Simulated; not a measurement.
Band offsets of GaAs less AlAs at a (001) junction, both in the zinc blende type on the lattice of AlAs strained by -3 %, plain interfaces, from a 6/6 superlattice relaxed at PBE. Every level ran on that geometry; hybrids on coarser meshes.

Values marked by level come from PBE (plane waves to 420 eV, PAW); HSE06 (plane waves to 420 eV, PAW); HSE06 with spin-orbit coupling (plane waves to 420 eV, PAW). Geometries and values that name no level are of the first. Values not marked SOC have no spin–orbit coupling; PBE gaps are too small against experiment. Its k-point mesh 8×8×1, Fermi–Dirac width 0.01 eV. HSE06 ran on meshes of its own (5×5×4, 4×4×1, 4×4×3); its edges and gaps are taken over the mesh and over extra points off it, mostly where PBE has its edges.

```tsv
level	valence offset (eV)	conduction offset (eV)	alignment
PBE	+0.49	-0.46	type I
HSE06 edges, PBE line-up	…	…	…
HSE06	…	…	–
HSE06+SOC	…	…	…
```

### Question
What belongs in the gaps?

### Answer

- HSE06 edges, PBE line-up, valence offset (eV): +0.54
- HSE06 edges, PBE line-up, conduction offset (eV): -0.15
- HSE06 edges, PBE line-up, alignment: type I
- HSE06, valence offset (eV): +0.56
- HSE06, conduction offset (eV): -0.14
- HSE06+SOC, valence offset (eV): +0.57
- HSE06+SOC, conduction offset (eV): -0.12
- HSE06+SOC, alignment: type I

Against the last row, PBE's valence offset differs by -0.08 eV and its conduction offset by -0.34 eV (PBE less that row).
